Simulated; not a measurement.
For antifluorite K2Te, PBEsol (plane waves, PAW) gives:

| Quantity | Result |
|---|---|
| lattice constant a | 8.092 Å |
| bulk modulus B0 | 14.3 GPa |
| cohesive energy | 2.56 eV/atom |
| band gap | 2.16 eV |

**Question.** What does B3LYP (VWN-RPA form) (plane waves, PAW) give for the same quantities?

**Answer.** 
- lattice constant a: 8.284 Å (increases by 2.4 %)
- bulk modulus: 12.9 GPa (shrinks by 9.8 %)
- cohesive energy: 2.31 eV/atom (drops by 0.25 eV/atom)
- band gap: 3.22 eV (rises by 1.06 eV)

Changes are worked out from the printed values.

Unless a cell is named, each level is at its own relaxed cell (PBEsol 44.16, B3LYP (VWN-RPA form) 47.37 Å³/atom).

Levels without +SOC leave out spin–orbit coupling, which shifts energies and cells of such heavy elements.

Levels without +SOC have no spin–orbit coupling; where heavier elements are present it shifts gaps, mostly down, and can invert bands. Density-functional gaps are differences of (generalised) Kohn–Sham levels.

Caveats: the relaxation could not lower the start's symmetry, so the cell can be a saddle point above a distorted one (PBEsol, B3LYP (VWN-RPA form)). The program's density-functional and Hartree–Fock values are scalar-relativistic unless marked +SOC, with PAW data made under PBE.

The program is an electronic-structure code.
